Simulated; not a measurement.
# (InP)6/(AlAs)6 wurtzite (0001) superlattice on AlAs (InP and AlAs held in this type, which need not be the stable form)

A (0001) superlattice of 6 layers of InP and 6 of AlAs (both in the wurtzite type), in-plane lattice that of AlAs; the cell holds In6P6Al6As6 (InP and AlAs held in this type, which need not be the stable form). Offsets are the edge of AlAs less that of InP.

Methods: PBE (plane waves to 420 eV, PAW); HSE06 (plane waves to 420 eV, PAW). Geometries and values that name no level are of the first. Spin–orbit coupling is left out; PBE gaps are too small against experiment. Its k-point mesh 9×9×1, Fermi–Dirac width 0.01 eV. HSE06 ran on meshes of its own (6×6×3); its edges and gaps are taken over the mesh and over extra points off it, mostly where PBE has its edges.

* **period**: 41.11 Å
* **in-plane lattice vector**: 4.042 Å
* **strain of bulk InP held on this lattice, in plane and along the normal**: -3.92 %, then +2.17 %
* **PBE gap of the superlattice over the mesh and listed points off it**: 0.50 eV
* **slope of the mean potential energy in InP**: -0.5 MV/cm × e
* **slope of the mean potential energy in AlAs**: +0.6 MV/cm × e
* **valence offset, AlAs less InP (PBE)**: -0.31 eV
* **valence offset, AlAs less InP (HSE06 edges on the PBE line-up)**: -0.33 eV
* **conduction offset, AlAs less InP (HSE06 edges on the PBE line-up)**: +0.82 eV

```xyz
24
Lattice="4.0421 0.0000 0.0000 -2.0210 3.5006 0.0000 0.0000 0.0000 41.1050" Properties=species:S:1:pos:R:3 pbc="T T T"
In     0.0000     2.3337     0.1550
P      0.0000     2.3337     2.7175
In     2.0210     1.1669     3.6738
P      2.0210     1.1669     6.2437
In     0.0000     2.3337     7.2010
P      0.0000     2.3337     9.7708
In     2.0210     1.1669    10.7282
P      2.0210     1.1669    13.2977
In     0.0000     2.3337    14.2548
P      0.0000     2.3337    16.8242
In     2.0210     1.1669    17.7850
P      2.0210     1.1669    20.3732
Al     0.0000     2.3337    21.0932
As     0.0000     2.3337    23.5836
Al     2.0210     1.1669    24.4177
As     2.0210     1.1669    26.9051
Al     0.0000     2.3337    27.7387
As     0.0000     2.3337    30.2260
Al     2.0210     1.1669    31.0600
As     2.0210     1.1669    33.5473
Al     0.0000     2.3337    34.3821
As     0.0000     2.3337    36.8700
Al     2.0210     1.1669    37.6989
As     2.0210     1.1669    40.1678
```
